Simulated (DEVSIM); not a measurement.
System: Mo/Ta2O5/n-Ge capacitor, at 400 K.

| layer (left to right) | material | thickness (nm) | Nd (cm⁻³) |
|---|---|---|---|
| 1 | Ta2O5 | 7.40 | - |
| 2 | Ge | 2900 | 4.2e16 |

Metal gate on the left, work function 4.6 eV. Fixed charge at the semiconductor interface -1.4e10 cm⁻² (in units of +e); no interface traps.

Constants are typed, rounded textbook-type inputs, not results; the design itself was drawn at random and stands for no fabricated device. Values at 300 K; Nc and Nv go as T^1.5, mobilities as T to minus their exponent, the gap by Varshni's rule with the affinity fixed.

```csv
parameter,Ta2O5,Ge
gap (eV),4.4,0.664
affinity (eV),3.3,4
permittivity,24,16
Nc (cm⁻³),-,1.04e19
Nv (cm⁻³),-,6e18
Varshni α (eV/K),-,0.000477
Varshni β (K),-,235
```

Simulated with DEVSIM: 1D Poisson equation in equilibrium, Boltzmann statistics, complete ionisation; no quantum confinement or tunnelling. Metal contacts follow the ideal Schottky-Mott rule: no Fermi-level pinning, no interface dipoles.

Base results: flat-band voltage (V) 0.40; threshold voltage (band bending 2φF) (V) 0.14; minimum of the low-frequency capacitance (μF/cm²) 0.198.

Q: What follows from this one change: temperature 400 → 450 K?

A: flat-band voltage 0.40 → 0.36 V; threshold voltage (band bending 2φF) 0.14 → 0.19 V; minimum of the low-frequency capacitance 0.198 → 0.275 μF/cm².

Q: What follows from this one change: gate work function 4.6 → 4.45 eV?

A: flat-band voltage 0.40 → 0.25 V; threshold voltage (band bending 2φF) 0.14 → -0.01 V; minimum of the low-frequency capacitance little changed (0.198 μF/cm²).
